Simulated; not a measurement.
This concerns the energy of configuration A over configuration B. The value is E(A) − E(B).

Cell A: a slab of SiC (2H, wurtzite, P6₃mc) cut along (0001), 40 atoms, hexagonal cell of 6.18 Å (33.1 Å²), symmetry P3 within 0.02 Å, 11.6 Å thick under 15 Å of vacuum, in-plane vectors held at the crystal's; planes from bottom to top: H4 | C4 | Si4 | C4 | Si4 | C4 | Si4 | Si4C4 | CH3, its two faces unlike (dipole correction applied); added, foreign or displaced atoms, above the top plane and below the bottom plane: four times CH bound through C to 3 Si at 1.88 Å; Si bound to 3 C at 1.90 Å; three times Si bound to 3 C at 1.86–1.92 Å; CH3 above the hollow between three Si of the top face, which are its nearest neighbours in the solid, all farther off than a normal Si–C bond; spin state with PBE: partly antiparallel moments, net moment 1.0 μB a cell, k-point mesh 4×4×1.
```xyz
40
Lattice="6.1839 0.0000 0.0000 3.0919 5.3554 0.0000 0.0000 0.0000 26.2772" Properties=species:S:1:pos:R:3 pbc="T T T"
C      0.0000     0.0000     8.9880
Si     1.5448     0.8919     9.5873
C      1.5469     2.6771     8.9897
Si     3.0919     3.5716     9.5873
C      3.0919     0.0011     8.9897
Si     4.6390     0.8919     9.5873
C      4.6369     2.6771     8.9897
Si     6.1839     3.5703     9.5814
C      1.5440     0.8914    11.4827
Si     3.0919     1.7851    12.1139
C      3.0919     3.5725    11.4827
Si     4.6439     4.4594    12.1212
C      4.6399     0.8914    11.4827
Si     6.1839     1.7920    12.1212
C      6.1839     3.5703    11.4736
Si     7.7239     4.4594    12.1212
C      3.0919     1.7851    14.0079
Si     1.5444     0.8918    14.6333
C      4.6464     4.4580    14.0264
Si     3.0920     3.5720    14.6333
C      6.1838     1.7949    14.0264
Si     4.6394     0.8916    14.6333
C      7.7214     4.4579    14.0264
Si     6.1839     3.5703    14.7066
C      1.5329     0.8853    16.5155
Si     0.0000     0.0000    17.1933
C      3.0921     3.5852    16.5155
Si     1.6191     2.6357    17.1528
C      4.6507     0.8849    16.5155
Si     3.0918     0.0843    17.1528
C      6.1839     3.5703    16.7089
Si     4.5649     2.6354    17.1528
H      0.0000     0.0000     7.8821
H      1.5513     2.6746     7.8837
H      3.0919     0.0062     7.8837
H      4.6325     2.6746     7.8837
C      3.0919     1.7851    19.1082
H      3.1024     2.8093    19.5251
H      2.1997     1.2821    19.5251
H      3.9737     1.2640    19.5251
```

Cell B: a slab of SiC (2H, wurtzite, P6₃mc) cut along (0001), 40 atoms, hexagonal cell of 6.18 Å (33.1 Å²), symmetry P3 within 0.02 Å, 11.6 Å thick under 16 Å of vacuum, in-plane vectors held at the crystal's; planes from bottom to top: H4 | C4 | Si4 | C4 | Si4 | C4 | Si4 | C4 | Si4 | CH3, its two faces unlike (dipole correction applied); added, foreign or displaced atoms, above the top plane and below the bottom plane: CH3 bound through C to 1 Si of the top face, right above it; four times H bound to 1 C of the bottom face at 1.11 Å; spin state with PBE: parallel moments, net moment 3.0 μB a cell, k-point mesh 4×4×1.
```
CELL_PARAMETERS angstrom
      6.18387     0.00000     0.00000
      3.09194     5.35539     0.00000
      0.00000     0.00000    27.56396
ATOMIC_POSITIONS crystal
  C  0.00000 0.00000 0.33095
  Si 0.16674 0.16673 0.35253
  C  0.00003 0.49998 0.33084
  Si 0.16673 0.66653 0.35253
  C  0.49999 0.00003 0.33084
  Si 0.66653 0.16674 0.35253
  C  0.49998 0.49999 0.33084
  Si 0.66667 0.66667 0.35246
  C  0.16680 0.16679 0.42126
  Si 0.33333 0.33333 0.44462
  C  0.16679 0.66642 0.42126
  Si 0.33319 0.83340 0.44435
  C  0.66642 0.16680 0.42126
  Si 0.83341 0.33319 0.44435
  C  0.66667 0.66667 0.42120
  Si 0.83340 0.83341 0.44435
  C  0.33333 0.33333 0.51377
  Si 0.16646 0.16644 0.53640
  C  0.33309 0.83344 0.51326
  Si 0.16644 0.66710 0.53640
  C  0.83347 0.33309 0.51326
  Si 0.66710 0.16646 0.53640
  C  0.83344 0.83347 0.51326
  Si 0.66667 0.66667 0.53578
  C  0.16539 0.16530 0.60540
  Si 0.00000 0.00000 0.62991
  C  0.16530 0.66931 0.60540
  Si 0.00021 0.49981 0.62699
  C  0.66931 0.16539 0.60540
  Si 0.49998 0.00021 0.62699
  C  0.66667 0.66667 0.60473
  Si 0.49981 0.49998 0.62699
  H  0.00000 0.00000 0.29083
  H  0.00021 0.49989 0.29072
  H  0.49990 0.00021 0.29072
  H  0.49989 0.49990 0.29072
  C  0.00000 0.00000 0.69820
  H  0.88648 0.19074 0.71234
  H  0.92277 0.88648 0.71234
  H  0.19074 0.92277 0.71234
```

Computed with an electronic-structure code (plane waves, PAW), the program's default PAW set, cutoff 420 eV. The structures are at rest with PBE, within the held lattices. Neutral cells; Fermi-Dirac smearing of at most 0.05 eV in the solids, energies taken to zero width. Larger cells are relaxed from a start prepared with the learned potential CHGNet, on a coarser mesh till forces fall under 0.03 eV/Å, which some starts already meet. A dispersion term (D3(BJ), or D4 for r2SCAN) was computed beside these levels and is taken off wherever the name lacks it. Space groups of crystals are read within 0.01 Å. No zero-point or thermal terms. In both slabs the bottom C plane and the top Si plane sit on the lateral site that 2H stacking leaves empty, so each face carries a stacking fault and only the inner planes follow wurtzite. No structure search was made; lower ones may exist. Spin states are those reached from the starting moments, not proven ground states. No correction for cell size. Cell A has symmetry P3 within 0.02 Å and got no random move, so less symmetric positions, which may lie lower, weren't tried. Cell B has symmetry P3 within 0.02 Å and got no random move, so less symmetric positions, which may lie lower, weren't tried.

Give the value at the level PBE.

2.48 eV for A less B, so B lies lower.

The program is an electronic-structure code.
